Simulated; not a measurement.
The starting structures come from a database of crystals and need not be the phases stable at ambient conditions.

 Where the default PAW files enter, the runs use the earlier of the program's two default sets.

Crystal: Sr3BiN (Pm-3m, anti-perovskite, not sure to be the ambient phase, 5 atoms a cell, 28.7 Å³ an atom); both levels run on this one cell.

Complex bands along the normal of (001) by the program (plane waves, PAW, no spin-orbit coupling). r2SCAN gives a gap of 0.61 eV and a slowest mid-gap decay of 0.060 1/Å.

Q: What does PBE give on the same cell, and what does that do to the current through 2 nm?

A: Gap 0.28 eV, κ = 0.029 1/Å. The mid-gap transmission through 2 nm changes by exp(2 × 20 × (0.060 − 0.029)) = a factor of 3.5 against r2SCAN.

The program is a quantum-chemistry and plane-wave code.
